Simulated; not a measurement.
A periodic model of amorphous C$_{120}$B$_{12}$:

```xyz
132
Lattice="10.1368 -0.2243 -0.1920 -0.2243 10.3875 0.0668 -0.1920 0.0668 10.2854" Properties=species:S:1:pos:R:3 pbc="T T T"
C      6.3406     8.1314     7.6227
C      2.6723     1.9997     7.9377
C      5.3657     1.4365     2.0508
C      9.8766     0.6082     2.0827
C      3.3821     1.3627     5.6845
C      6.3785     3.6410     4.6973
C      7.2329     3.1097     9.6178
C      7.0599     5.2000     0.5029
C      5.7684     0.1258     2.4241
C      6.4170     2.3809     2.4741
C      1.0759     2.4940     6.0654
C      8.8208     1.4968     1.6452
C      9.1766     2.7007     8.0114
C      1.5511     6.4029     6.8554
C      8.9633     7.4970     3.3460
C      0.9052     8.6459     4.7265
C      2.9418     8.5256     0.3078
C      0.3054     9.4214     6.9461
C      1.8853     4.8242     0.9547
C      8.7267     2.1565     6.5295
C      1.2945     2.2210     7.4785
C      0.4626     2.6059     8.4751
C      4.6223     6.2828     3.2582
C      0.5638     6.2348     2.2202
C      1.9930     6.7287     9.1757
C      9.8194     2.5064     5.4806
C      7.9224     6.9138     4.0244
C      2.3721     3.9229     1.9777
C      0.4703     8.4051     7.8703
C      0.6902     4.2563     3.9182
C      3.8598     8.5548     4.1430
C      7.6057     4.4571     9.9448
C      8.4933     3.2557     3.4004
C      3.4940     3.9894     6.3291
C      3.7506     8.3041     9.4224
C      1.6665     7.5122     7.8512
C      1.5339     5.2877     8.9258
C      7.1547     8.9730     3.2948
C      6.4523     5.3071     7.1588
C      7.5802     4.2954     7.1349
C      4.0665     3.4718     9.7013
C      5.7912     1.2474     5.2626
C      4.0444     1.9359     1.9723
C      7.9463    -0.0891     5.5658
C      4.6013     3.9237     3.0851
C      8.6908     0.6892     6.4273
C      0.8695     7.2827     4.5963
C      5.7646     7.3070     5.3327
C      7.7210     8.8195     5.7601
C      8.7705     6.9222     0.3895
C      4.1517     5.8511     8.2788
C      9.6593     3.0769     4.2391
C      1.4537     4.3467     9.9771
C      5.4351     5.1126     8.1391
C      3.7917     9.0261     1.5442
C      4.1224     8.5883     6.6167
C      2.6082    10.0089     7.5845
C      8.2645     2.0649     9.3834
C      0.6241     1.9646     0.4632
C      5.4381     6.1515     2.0631
C      4.1096     5.1102     3.7885
C      3.8245     3.4479     1.8534
C      9.6544     9.8074     2.9314
C      3.1637     8.9489     2.9158
C      7.5158     6.5066     0.8810
C      4.5709     0.6141     5.2594
C      3.5772     6.8647     9.0577
C      6.0235     2.6755     9.1769
C      8.5540     4.7116     3.1703
C      1.5169     6.2184     1.2534
C      3.4635     0.6995     9.7871
C      7.8083     2.2652     2.4911
C      3.5993     2.2684     6.8215
C      8.4782     9.1463     8.2024
C      7.6606     8.4086     7.1226
C      0.9074     0.9621     1.3726
C      6.1683     8.9515     8.8134
C      5.8235     3.3663     3.3592
C      6.4334     7.0736     1.7252
C      7.6823     5.5386     3.8985
C      7.0878     7.9771     4.6769
C      8.6494     8.8646     3.1398
C      9.1127     6.2411     9.6129
C      2.8979    10.0293     0.6579
C      4.9108     0.3101     9.5034
C      1.5469     4.9027     5.0107
C      6.2724     5.8948     5.8449
C      1.6918     3.4355     3.0791
C      1.2566     2.8236     9.7734
C      7.3593     0.7654     9.1990
C      4.6840     7.4386     4.2055
C      1.0868     9.5500     5.7719
C      4.9085     9.2723     9.3626
C      5.2461     9.2511     1.8672
C      6.7443     5.0105     4.8281
C      8.6808     4.1809     7.9486
C      1.9421     9.6371     2.8223
C      1.4813     5.1061     7.5157
C      3.7706     9.4676     5.3701
C      2.1915     0.2412     1.6549
C      5.3413     7.9563     6.6126
C      6.8935     0.4498     4.7003
C      7.3383     9.7952     8.9828
C      1.7077     7.3628     0.2157
C      4.5743     3.9462     0.6417
C     -0.1215     5.3496     3.1785
C      0.0670     6.9018     3.4081
C      6.7435    -0.1150     3.4624
C      5.0862     3.6599     8.5681
C      2.8750     0.5961     8.3919
C      9.3130     1.8912     0.3308
C      9.6418     8.2957     8.7160
C      2.8634     1.3625     2.4345
C      0.7924     9.4774     3.5298
C      2.0850     2.1068     3.4701
C      6.2800     8.3943     2.2126
C      1.3209     6.2868     5.4681
C      5.9809     1.2050     9.2712
C      8.6803     5.0149     9.1732
C      5.9746     2.6762     5.8076
B      3.0463     8.5685     7.7802
B      3.1874     4.7042     4.9713
B      2.9168     2.3795     9.5009
B      4.8132     3.1549     6.9269
B      9.3388    10.1046     7.2408
B      1.7094     4.0228     6.3261
B     -0.1773     7.8033    10.2216
B      7.4131     2.9850     6.3516
B      5.6472     4.9473     1.0770
B      2.0563     1.7810     4.9925
B      3.1722     5.0386     7.4328
B      2.4345    10.2481     6.0115
```

Method: PBE-D3(BJ), scalar-relativistic without spin-orbit coupling (plane waves to 420 eV, PAW).

It comes from a melt-quench run on a machine-learned potential (CHGNet), relaxed afterwards by DFT. The hot cell started wider than the set density and was brought back towards it in steps. It is the lowest in DFT energy of 4 quenches. It is a model cell: composition and starting density were chosen by hand, and all elements were melted together. The geometry includes D3(BJ) dispersion. A short ab initio anneal came between quench and relaxation. Its density started from a set value of 2.48 and ended at 2.41 g/cm³. The simulated quench (nominally 790 K/ps over its main leg) is rapid and tends to freeze in more defects than a deposited or slowly cooled glass has. Values belong to this one cell and scatter from quench to quench. Volume and shape were free in the relaxation. On a 2×2×2 Γ-centred mesh force components of up to 0.19 eV/Å stay, since the relaxation ran on one k-point at (1/4, 1/4, 1/4).

Bonds are counted up to C-C 1.83 Å, C-B 1.92 Å, B-B 2.02 Å.

### Question
Give the coordination numbers, mean bond lengths and angles.

### Answer

```
Item                                                    Value
----------------------  -------------------------------------
Mean coordination of C  3.27 (89 with 3, 30 with 4, 1 with 5)
Mean coordination of B              3.50 (6 with 3, 6 with 4)
Mean C-C bond           1.476 Å (spread 0.077 Å, 175 counted)
Mean C-B bond            1.618 Å (spread 0.085 Å, 42 counted)
Bond angle at C                     mean 114.7°, spread 14.4°
Bond angle at B                     mean 111.1°, spread 15.8°
```
